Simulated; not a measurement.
Surface energy of the (320) surface of fcc La in its 1x1 cell, outermost plane spacing 0.73 Å in the ideal cut, worked from total energies, which count from the potentials' own zero.

These are PBEsol, at the PBE geometry (plane waves to 420 eV, PAW) values and carry that method's errors.

Model: 15-atom slab, 10.3 Å thick at the start (thin: gaps and levels are the slab's own), 8x4x1 mesh, Fermi-Dirac 0.1 eV, dipole correction, single point; on the structure that PBE left under its start's symmetry; no spin, no spin-orbit, no U.

```csv
quantity,value
"slab, La15",-92412.8470 eV
"bulk cell, La, on the slab's in-plane mesh",-6161.2536 eV
area of one face,50.357 Å²
```

What surface energy follows, as the mean over the slab's two faces?

the slab holds N = 15 bulk cells, so E(slab) − N·E(bulk) = 5.957 eV. Divided by 2A = 100.71 Å² this is 59.1 meV/Å², and with 1 eV/Å² = 16.02 J/m², γ = 0.95 J/m².
